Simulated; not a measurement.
Output of an unnamed-code run (abridged):

```
WARN the atoms were moved onto the symmetric positions of the space group found under crystal.symmetry.tolerance 1.0e-5 (fractional …
WARN basis.ecutwfc = 420 eV, the default
WARN dft: RAYON_NUM_THREADS=1 ignored (pool sized by the plan → 1); use --threads N
Pseudopotentials: kind: paw
Pseudopotential: Yb, paw, valence charge 24
Pseudopotential: Zn, paw, valence charge 12
Pseudopotential: Pb, paw, valence charge 14
Crystal: 6 atoms, lattice volume = 148.433 Å³
Basis set: ecut = 420 eV, 2863 PW (Γ), exchange–correlation on 64×64×108 points (8 copies of the dense FFT grid, shifted against one another)
Bands: 60, of which v1, the nominal top of the filled ones, is band 50 counted from 1 (49 counted from 0)
Symmetry: 12 space group operations
Space group: P63mc (ITA 186), of the structure as read, at distance tolerance 5.3e-5 Å
k-points: 14 of 108 (time reversal used)
PAW frozen core: Yb, regenerated for the run's functional, and the local potential with it
PAW frozen core: Zn, regenerated for the run's functional, and the local potential with it
PAW frozen core: Pb, regenerated for the run's functional, and the local potential with it
Initial density: superposition of atomic densities (chi_scale 0.1, normalization cell, long waves kept (reshape's long-wave potential 0.00 eV rms))
Initial wavefunctions: pseudopotential atomic-orbital guess
Eigensolver: davidson
Functional: x = pbesol(κ = 0.804, μ = 0.12345679012345678), c = pbesol(β = 0.046)
SCF iter   1: F=—  HF=-57433.120834 eV  |F-HF|=—  |Δ(HF+E_count)|=         —  Δρ=5.71e-2  dr2=4.98e0  ethr=3.10e-3  ⟨swp⟩=7.9  Hψ=3757  notcnv=0
all-band conjugate gradients solve this SCF's bands
preconditioner: auto → Kerker (q_TF=auto, 2.554 Å⁻¹)
SCF iter   2: F=—  HF=-57434.953916 eV  |F-HF|=—  |Δ(HF+E_count)|=    1.83e0  Δρ=2.47e-1  dr2=7.28e1  ethr=3.10e-3  ⟨swp⟩=5.8  Hψ=2181  notcnv=0  defer=62  recentre
SCF iter   3: F=—  HF=-57432.719006 eV  |F-HF|=—  |Δ(HF+E_count)|=    2.23e0  Δρ=5.10e-2  dr2=3.86e0  ethr=3.10e-3  ⟨swp⟩=4.1  Hψ=2235  notcnv=0  defer=26
SCF iter   4: F=—  HF=-57432.129616 eV  |F-HF|=—  |Δ(HF+E_count)|=   5.89e-1  Δρ=2.49e-2  dr2=1.12e0  ethr=3.10e-3  ⟨swp⟩=2.9  Hψ=1295  notcnv=0  defer=44
SCF iter   5: F=—  HF=-57431.955750 eV  |F-HF|=—  |Δ(HF+E_count)|=   1.74e-1  Δρ=2.41e-2  dr2=6.57e-1  ethr=1.12e-3  ⟨swp⟩=3.4  Hψ=1772  notcnv=0  defer=44
SCF iter   6: F=—  HF=-57431.964306 eV  |F-HF|=—  |Δ(HF+E_count)|=   8.56e-3  Δρ=2.78e-2  dr2=9.24e-1  ethr=6.57e-4  ⟨swp⟩=1.9  Hψ=1049  notcnv=0  defer=42
SCF iter   7: F=—  HF=-57431.968534 eV  |F-HF|=—  |Δ(HF+E_count)|=   4.23e-3  Δρ=2.52e-2  dr2=7.65e-1  ethr=6.57e-4  ⟨swp⟩=1.1  Hψ=797  notcnv=0  defer=42
SCF iter   8: F=—  HF=-57431.922643 eV  |F-HF|=—  |Δ(HF+E_count)|=   4.59e-2  Δρ=7.54e-3  dr2=6.87e-2  ethr=6.57e-4  ⟨swp⟩=1.5  Hψ=880  notcnv=0  defer=42
SCF iter   9: F=—  HF=-57431.913043 eV  |F-HF|=—  |Δ(HF+E_count)|=   9.60e-3  Δρ=1.70e-3  dr2=3.87e-3  ethr=6.87e-5  ⟨swp⟩=1.9  Hψ=1479  notcnv=0  defer=42
SCF iter  10: F=—  HF=-57431.913128 eV  |F-HF|=—  |Δ(HF+E_count)|=   8.47e-5  Δρ=4.27e-4  dr2=2.52e-4  ethr=3.87e-6  ⟨swp⟩=2.1  Hψ=1449  notcnv=0  defer=42
SCF iter  11: F=—  HF=-57431.913073 eV  |F-HF|=—  |Δ(HF+E_count)|=   5.49e-5  Δρ=4.08e-4  dr2=2.39e-4  ethr=2.52e-7  ⟨swp⟩=2.1  Hψ=1462  notcnv=0  defer=42
SCF iter  12: F=—  HF=-57431.913048 eV  |F-HF|=—  |Δ(HF+E_count)|=   2.45e-5  Δρ=6.86e-5  dr2=6.46e-6  ethr=2.39e-7  ⟨swp⟩=2.1  Hψ=1171  notcnv=0  defer=42
SCF iter  13: F=—  HF=-57431.913065 eV  |F-HF|=—  |Δ(HF+E_count)|=   1.66e-5  Δρ=2.35e-5  dr2=1.05e-6  ethr=6.46e-9  ⟨swp⟩=2.4  Hψ=1584  notcnv=0  defer=42
SCF iter  14: F=—  HF=-57431.913065 eV  |F-HF|=—  |Δ(HF+E_count)|=   1.54e-7  Δρ=1.68e-5  dr2=2.56e-7  ethr=1.05e-9  ⟨swp⟩=2.2  Hψ=1411  notcnv=0  defer=42
SCF iter  15: F=-57431.913064 eV  HF=-57431.913065 eV  |F-HF|=1.13e-7  |Δ(HF+E_count)|=   4.74e-8  Δρ=9.68e-6  dr2=6.55e-8  ethr=1.00e-10  ⟨swp⟩=17.1  Hψ=6190  notcnv=0
SCF 1 converged in 15 iterations: F = -57431.913064 eV  dr2 = 6.55e-8
SCF converged after 15 iterations
Free energy (F): -57431.913064 eV
Harris-Foulkes:  -57431.913065 eV  (|F-HF|=1.13e-7)
Internal energy: -57431.876054 eV  (E = F + TS)
E sigma→0 (E₀):  -57431.894559 eV
Entropy (-TS):   -0.037010 eV (-6.168 meV/atom)
Fermi energy:    11.769521 eV
--- Per-component energies (eV) ---
  E_band       = 126.679268
  E_kinetic    = 1575.007896
  E_local      = -18698.958707  (includes V_loc(G=0)·N_el)
  E_nonlocal   = 4173.730062
  E_hartree    = 7840.563281
  E_xc         = -881.000195
  E_vxc        = -750.227274  (∫ρ·V_xc dr)
  E_paw        = -39022.423526  (= ΣΔE_a)
  E_vpaw       = -1853.983008  (= ΣTr[D̂ρ^β])
  E_aug_tail   = -0.000494  (compensation charges beyond the density's cutoff)
  E_ewald      = -12422.767860
  E_core_change = 3.973488  (= ΣΔE_core)
  E_smearing   = -0.037010  (= −TS)
  E_closure    = 0.000000  (closes the sum)
  Σ components = -57431.913064   (vs F -57431.913064, Δ=0.00e0)
--- Forces (eV/Å), atoms counted from 1 ---
  atom   1  Yb     0.00000000     0.00000000     0.10985994
  atom   2  Yb    -0.00000000    -0.00000000     0.10985994
  atom   3  Zn     0.00000000     0.00000000     0.11135043
  atom   4  Zn    -0.00000000    -0.00000000     0.11135043
  atom   5  Pb     0.00000000     0.00000000    -0.22119242
  atom   6  Pb    -0.00000000    -0.00000000    -0.22119242
  max |Σ_I F_I| component: 3.59e-5 eV/Å
--- Stress (GPa, compression-positive) ---
       -2.377780       0.000000       0.000000
        0.000000      -2.377780       0.000000
        0.000000      -0.000000      -2.561324
  P = ⅓ Tr σ = -2.4390 GPa (-24.390 kbar)
  The stress holds the Pulay correction. Without it, at fixed plane waves, as pw.x and ABINIT print it: P = -2.4992 GPa
--- Band table (eV; the first three rows and the last of 14) ---
  k-point 0: bands = ["-39.7766", "-39.7725", "-12.2257", "-12.1494", "-12.1494", "-12.1323", "-12.1323", "-12.0649", "-4.9115", "-4.9115", "-4.9102", "-4.9102", "-4.8735", "-4.8716", "-4.8700", "-4.8700", "-4.8538", "-4.8538", "1.4251", "2.6852", [...]
  k-point 1: bands = ["-39.7756", "-39.7735", "-12.1862", "-12.1451", "-12.1451", "-12.1365", "-12.1365", "-12.1058", "-4.9096", "-4.9096", "-4.9092", "-4.9092", "-4.8728", "-4.8719", "-4.8675", "-4.8675", "-4.8592", "-4.8592", "1.6792", "2.2950", [...]
  k-point 2: bands = ["-39.7765", "-39.7724", "-12.2240", "-12.1558", "-12.1504", "-12.1372", "-12.1339", "-12.0648", "-4.9133", "-4.9118", "-4.9092", "-4.9067", "-4.8726", "-4.8689", "-4.8669", "-4.8668", "-4.8581", "-4.8536", "1.6527", "2.7304", [...]
  k-point 13: bands = ["-39.7753", "-39.7732", "-12.1802", "-12.1616", "-12.1616", "-12.1514", "-12.1514", "-12.1034", "-4.9132", "-4.9132", "-4.9093", "-4.9049", "-4.8660", "-4.8660", "-4.8638", "-4.8574", "-4.8526", "-4.8526", "2.8346", "2.8346", [...]
```

The structure:

```
CELL_PARAMETERS angstrom
      4.75572     0.00000     0.00000
     -2.37786     4.11857     0.00000
      0.00000     0.00000     7.57824
ATOMIC_POSITIONS crystal
  Yb 0.00000 0.00000 0.75766
  Yb 0.00000 0.00000 0.25766
  Zn 0.66667 0.33333 0.94147
  Zn 0.33333 0.66667 0.44147
  Pb 0.66667 0.33333 0.54186
  Pb 0.33333 0.66667 0.04186
```

Q: Reconstruct the input of this run.

A: Other spellings and defaults could give the same log, and not every line can be read from it. The input that was run (DFT, PBEsol, plane waves, PAW files made with PBE):

Unnamed-code input:
```yaml
# YbZnPb
crystal:
  lattice:
    - [4.755720, 0.000000, 0.000000]
    - [-2.377860, 4.118574, 0.000000]
    - [0.000000, 0.000000, 7.578240]
  atoms:
    - { symbol: Yb, position: [0.000000, 0.000000, 0.757660] }
    - { symbol: Yb, position: [0.000000, 0.000000, 0.257660] }
    - { symbol: Zn, position: [0.666667, 0.333333, 0.941470] }
    - { symbol: Zn, position: [0.333333, 0.666667, 0.441470] }
    - { symbol: Pb, position: [0.666667, 0.333333, 0.541860] }
    - { symbol: Pb, position: [0.333333, 0.666667, 0.041860] }
kpoints:
  mp_grid: { grid: [6, 6, 3] }
hamiltonian:
  xc: pbesol
  pseudopotentials: { paw: { folder: ./paw }, kind: paw }
scf:
  occupations: { method: gaussian, width: 0.01 Ry }
output:
  forces: true
  eigenvalues: true
  stress: true
```

The starting cell comes from a database of computed structures (which also holds hypothetical and non-ambient phases and stackings), without a prior relaxation at this level. Spin-orbit coupling is off. Spin polarisation is off. The unnamed code's pressure includes its estimate of the finite-basis (Pulay) stress.

The unnamed code is a first-principles code.
